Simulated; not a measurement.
Consider MgSe in the rock salt structure (space group Fm-3m, No. 225).

```xyz
2
Lattice="0.0000 2.7542 2.7542 2.7542 0.0000 2.7542 2.7542 2.7542 0.0000" Properties=species:S:1:pos:R:3 pbc="T T T"
Se     0.0000     0.0000     0.0000
Mg     2.7542     2.7542     2.7542
```

Cartesian axes are those of the cell as printed.

Calculations: plane-wave PAW DFT at the PBE level (unnamed code 420 eV), spin-orbit coupling left out, earlier PAW set.

Base values:

| Property | Result |
|---|---|
| Valence-band top at Γ | 0.00, 0.00, 0.00 eV |

Modification: tensile biaxial strain of 2.17 % in the plane normal to [111], as in epitaxy on a mismatched substrate; the out-of-plane cell vector and the atoms relax.

Q: What happens to the valence-band top at Γ?

A: The valence-band top at Γ (three highest levels, from the VBM) becomes 0.00, -0.29, -0.29 eV (base: 0.00, 0.00, 0.00 eV).

Q: How does this affect the hole mass?

A: The hole mass amounts to 0.12 mₑ out of plane, 1.8 mₑ in plane (at Γ).

The levels and masses belong to the bands next to the band gap. Effective masses come from finite differences of ±0.01 Å⁻¹. Stability against distortions was not tested.
